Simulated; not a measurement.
Starting geometry of a relaxation of a model of amorphous Si17O34 on fcc Al (001), as a machine-learned potential (CHGNet) left it. It is a model cell: composition and starting density were chosen by hand.

```
CELL_PARAMETERS angstrom
      8.08392     0.00000     0.00000
      0.00000     8.08392     0.00000
      0.00000     0.00000    22.77308
ATOMIC_POSITIONS crystal
  Al 0.02465 0.91161 0.00910
  Al 0.30550 0.02334 0.97099
  Al 0.13310 0.54357 0.00680
  Al 0.39452 0.65213 0.90748
  Al 0.64927 0.93385 0.93114
  Al 0.83834 0.19159 0.97827
  Al 0.45781 0.31485 0.95040
  Al 0.80885 0.66220 0.95980
  Al 0.01842 0.24699 0.09832
  Al 0.26386 0.86944 0.09311
  Al 0.94635 0.71387 0.10467
  Al 0.24658 0.52023 0.11362
  Al 0.46818 0.20785 0.09126
  Al 0.75380 0.00557 0.09786
  Al 0.57552 0.71105 0.09213
  Al 0.77363 0.44395 0.05313
  Al 0.99328 0.99632 0.18424
  Al 0.24002 0.25294 0.19274
  Al 0.98527 0.49221 0.19466
  Al 0.22616 0.74594 0.20275
  Al 0.47762 0.98778 0.18474
  Al 0.73464 0.25872 0.17937
  Al 0.49782 0.51425 0.19078
  Al 0.73751 0.75721 0.19606
  Al 0.96946 0.23125 0.27434
  Al 0.22183 0.00508 0.27958
  Al 0.97026 0.76383 0.28489
  Al 0.22985 0.49972 0.28640
  Al 0.48727 0.26871 0.27330
  Al 0.70982 0.00423 0.27547
  Al 0.47675 0.75355 0.28467
  Al 0.73696 0.49684 0.27907
  Al 0.04838 0.05722 0.39695
  Al 0.30921 0.36684 0.39695
  Al 0.99176 0.43573 0.36863
  Al 0.41872 0.78757 0.40349
  Al 0.43260 0.07924 0.36500
  Al 0.73615 0.21547 0.36589
  Al 0.64676 0.53562 0.44687
  Al 0.82458 0.76745 0.39025
  Si 0.06796 0.69729 0.73076
  Si 0.34306 0.47920 0.61008
  Si 0.68306 0.46506 0.84181
  Si 0.15973 0.94535 0.67496
  Si 0.80107 0.12041 0.65863
  Si 0.16460 0.77722 0.47348
  Si 0.68457 0.97236 0.57860
  Si 0.85566 0.17987 0.47334
  Si 0.30790 0.87440 0.58990
  Si 0.29997 0.17918 0.76912
  Si 0.79280 0.75336 0.81916
  Si 0.49134 0.36956 0.52995
  Si 0.66446 0.10624 0.79304
  Si 0.76418 0.57854 0.58969
  Si 0.12239 0.24100 0.87396
  Si 0.01428 0.47819 0.55053
  Si 0.22036 0.53520 0.79810
  O  0.03044 0.70903 0.96153
  O  0.46620 0.10389 0.80080
  O  0.85231 0.55266 0.41711
  O  0.73353 0.05998 0.72918
  O  0.43294 0.86638 0.93089
  O  0.35751 0.68103 0.59866
  O  0.64224 0.15761 0.93713
  O  0.48144 0.97851 0.58257
  O  0.14278 0.42760 0.60261
  O  0.40549 0.18305 0.01349
  O  0.98964 0.04372 0.65336
  O  0.82338 0.60769 0.87651
  O  0.62734 0.75548 0.43348
  O  0.14538 0.13110 0.81320
  O  0.53630 0.45154 0.89071
  O  0.75656 0.78320 0.57776
  O  0.99689 0.85102 0.43466
  O  0.32484 0.38101 0.76522
  O  0.32067 0.51473 0.96226
  O  0.11881 0.43440 0.85177
  O  0.19857 0.90450 0.52866
  O  0.10126 0.60212 0.50180
  O  0.96548 0.30627 0.51490
  O  0.96367 0.20245 0.91301
  O  0.66571 0.61212 0.79070
  O  0.29202 0.19185 0.91275
  O  0.73832 0.28291 0.81912
  O  0.33618 0.66562 0.83373
  O  0.95821 0.80180 0.78502
  O  0.65433 0.51689 0.52584
  O  0.27862 0.08965 0.70646
  O  0.70727 0.93755 0.83981
  O  0.44434 0.42994 0.45881
  O  0.74091 0.05654 0.51538
```

The numbers are results of PBE, scalar-relativistic without spin-orbit coupling (plane waves to 420 eV, PAW), not measurements. Sampling: a 2×2×1 Γ-centred mesh; Fermi-Dirac width 0.1 eV; no spin polarisation. The cell may change along c alone.

Cut-offs for bonds: Al-Al 2.66 Å, Al-Si 2.55 Å, Al-O 2.18 Å, Si-Si 2.60 Å, Si-O 2.00 Å, O-O 1.58 Å. Two cations that share two anions don't count as bonded, nor two that share one unless they lie closer than Al-Al 2.59 Å, Al-Si 2.48 Å, Si-Si 2.38 Å.

What does the relaxation do?

The energy falls by 57 meV/atom in 31 steps, and the largest force component goes from 1.25 to 0.015 eV/Å. Self-consistency was reached. The volume changes by -3.6 %, to 1434.4 Å³ (the energy change holds a step of up to some meV/atom where a fresh plane-wave basis is taken at the new cell). Stress components of up to 2.3 GPa stay. Mean coordination at one set of cut-offs (metal atoms count anions alone where O, N, F or Cl are present; crystal and film together): Al 0.85 to 0.82, Si 3.59 to 3.71, O 2.41 to 2.35.

Which 12 atoms move most, and how (Å, apart from the cell's own change and a common shift)?


| atom | dx | dy | dz |
|---|---|---|---|
| Si54 | 1.20 | 0.20 | 0.86 |
| Al34 | 1.19 | 0.49 | -0.53 |
| Al16 | -0.65 | -0.15 | 1.01 |
| Al15 | -1.04 | -0.38 | 0.22 |
| Al5 | -0.06 | 0.39 | 1.00 |
| Al12 | -0.60 | -0.83 | -0.10 |
| Al37 | -0.81 | 0.45 | 0.20 |
| Al23 | -0.49 | -0.80 | -0.09 |
| Al9 | -0.70 | -0.62 | -0.14 |
| O73 | 0.43 | 0.00 | 0.83 |
| Al29 | -0.31 | -0.85 | -0.21 |
| Al14 | -0.55 | -0.74 | -0.02 |
